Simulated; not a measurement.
Density of states of a (001) slab of TiC (cut from a parent of space group no. 225; 8 atoms in the cell).

```
CELL_PARAMETERS angstrom
      3.06279     0.00000     0.00000
     -3.06279     3.06279     0.00000
      0.00000     0.00000    20.49720
ATOMIC_POSITIONS crystal
  C  0.99139 0.49598 0.44755
  C  0.01851 0.00330 0.34031
  C  0.02095 0.51426 0.65674
  C  0.99521 0.00083 0.55308
  Ti 0.04525 0.00638 0.44710
  Ti 0.00186 0.50735 0.34106
  Ti 0.94500 0.97182 0.65908
  Ti 0.98184 0.50007 0.55508
```

Computed with PBE, harder PAW files (source: dft) (plane waves).

SCF settings: basis.ecutwfc = 60.3 Ry; kpoints.mp_grid.grid = 8 6 1; hamiltonian.xc = pbe; hamiltonian.pseudopotentials = {kind: paw, source: dft}; scf.occupations.method = methfessel_paxton; scf.occupations.width = 0.0147 Ry; efield.axis = 3; efield.dipole_correction = true. Keys of the DOS step: output.dos.nscf_kmesh.grid = 12 9 1; output.dos.method = {smearing: {sigma: 0.1}} eV.

The starting cell comes from a database of computed structures (which also holds hypothetical and non-ambient phases and stackings), without a prior relaxation at this level. The slab is cut from that crystal, and its faces are unrelaxed. Its atoms were displaced at random. Spin polarisation is off.

Total DOS (both spins), as means of the tabulated values in each energy bin; the zero is the program's Fermi level or highest filled level, and the curve is cut to this window:

```
E (eV) | states/eV/cell
    -7.80 |  0.00
    -7.40 |  0.00
    -7.00 |  0.00
    -6.60 |  0.00
    -6.20 |  0.00
    -5.80 |  0.00
    -5.40 | # 0.21
    -5.00 | #### 1.24
    -4.60 | ##### 1.80
    -4.20 | ########## 3.52
    -3.80 | ############## 5.00
    -3.40 | ########### 3.98
    -3.00 | ############# 4.38
    -2.60 | ########################### 9.40
    -2.20 | ############################## 10.5
    -1.80 | ###################### 7.74
    -1.40 | ############# 4.52
    -1.00 | ############# 4.69
    -0.60 | ##### 1.89
    -0.20 | ### 1.18
     0.20 | #### 1.53
     0.60 | ###### 2.10
     1.00 | ######### 2.98
```

Around zero the curve holds about 1.3 states/eV/cell.

Keys are those of the program.
